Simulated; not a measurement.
The starting structures come from a database of crystals and need not be the phases stable at ambient conditions.

 Where the default PAW files enter, the runs use the earlier of the program's two default sets.

Here is the system:

```xyz
2
Lattice="4.0066 0.0000 0.0000 -2.0033 3.4698 0.0000 2.0033 -1.1566 3.2714" Properties=species:S:1:pos:R:3 pbc="T T T"
Mg     0.0000     0.0000     0.0000
S      4.0066     0.0000     2.4536
```

Space group of this cell: F-43m, zinc blende. The cell is taken as given.

These are r2SCAN (plane waves, PAW) values and carry that method's errors.

The current runs along the normal of the first two printed vectors; no spin-orbit coupling. Scaled by the factor s: all lengths (ions clamped). Meshes 10×10×10 and 12×12 across the current in all rows.

```csv
s,mean pressure (GPa),slowest mid-gap decay constant κ (1/Å)
0.98,4.0,0.275
1.00,-0.1,0.264
1.02,-3.2,?
```

### Question
Take the slope of the slowest mid-gap decay constant κ against ln s from the two given rows, extrapolate to s = 1.02, and say what the run there gives.

### Answer
Slope = (0.275 − 0.264) / ln 0.98 = -0.544 1/Å. The line gives 0.264 + (-0.544) × ln 1.02 = 0.253 1/Å. The run gives 0.254 1/Å, which agrees with the line within the rounding of the given values.
